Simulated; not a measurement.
What biaxial strain +1.50 %, plane normal [001], relaxed out of plane does to ZnSiP2

Base system: ZnSiP₂ in the chalcopyrite structure (space group I-42d, No. 122; a = 5.353 Å, c = 10.445 Å). Axes: x, y, z lie along a, b, c of the conventional cell.

Modification: tensile biaxial strain of 1.50 % in the plane normal to [001], as in epitaxy on a mismatched substrate; the out-of-plane cell vector and the atoms relax.

All numbers come from PBEsol (PAW, no spin-orbit coupling). k-mesh 9×9×9 (Γ-centred); smearing 0.05 eV (Fermi–Dirac).

```json
[
 {"quantity": "volume per atom", "base": "18.71 Å³", "changed": "18.99 Å³", "shift": "+0.28 Å³"},
 {"quantity": "space group", "base": "I-42d (No. 122)", "changed": "I-42d (No. 122)", "shift": "–"},
 {"quantity": "energy relative to the base (free energy F)", "base": "0 meV/atom", "changed": "+3.6 meV/atom", "shift": "+3.6 meV/atom"},
 {"quantity": "pressure (mean of the normal stresses, compression positive)", "base": "0.00 GPa", "changed": "-1.34 GPa", "shift": "-1.346 GPa"},
 {"quantity": "band gap", "base": "1.16 eV", "changed": "1.00 eV", "shift": "-0.16 eV"},
 {"quantity": "gap character", "base": "direct at Γ", "changed": "direct at Γ", "shift": "–"},
 {"quantity": "electron mass", "base": "1.4 mₑ along c, 0.25 mₑ across (at Γ)", "changed": "1.7 mₑ out of plane, 0.26 mₑ in plane (at Γ)", "shift": "–"},
 {"quantity": "hole mass", "base": "0.16 mₑ along c, 0.37 mₑ across (at Γ)", "changed": "0.16 mₑ out of plane, 0.36 mₑ in plane (at Γ)", "shift": "–"},
 {"quantity": "valence-band top at Γ (three highest levels, from the VBM)", "base": "0.00, -0.12, -0.12 eV", "changed": "0.00, -0.25, -0.25 eV", "shift": "–"},
 {"quantity": "out-of-plane strain", "base": "–", "changed": "-1.47 %", "shift": "–"},
 {"quantity": "ratio −ε⊥/ε∥", "base": "–", "changed": "0.98", "shift": "–"},
 {"quantity": "mean in-plane stress (compression positive)", "base": "–", "changed": "-2.0 GPa", "shift": "–"}
]
```

Final structure (turned so that z lies along the plane normal):

```xyz
8
Lattice="5.4334 0.0000 0.0000 0.0000 5.4334 0.0000 2.7167 -2.7167 5.1459" Properties=species:S:1:pos:R:3 pbc="T T T"
Zn     0.0000     0.0000     0.0000
Zn     2.7167     0.0000     2.5730
Si     2.7167     2.7167     0.0000
Si     5.4334     2.7167     2.5730
P      4.0750     1.4436     1.2865
P      4.1603    -1.3583     3.8595
P      1.3583     3.9898     1.2865
P      6.7065     1.3583     3.8595
```

Cost of the whole job for the changed cell (relaxation, final SCF and bands): around 2.8 core-minutes (rough).

Masses are band curvatures over ±0.01 Å⁻¹ around the edge. Whether these cells are dynamically stable was not tested.
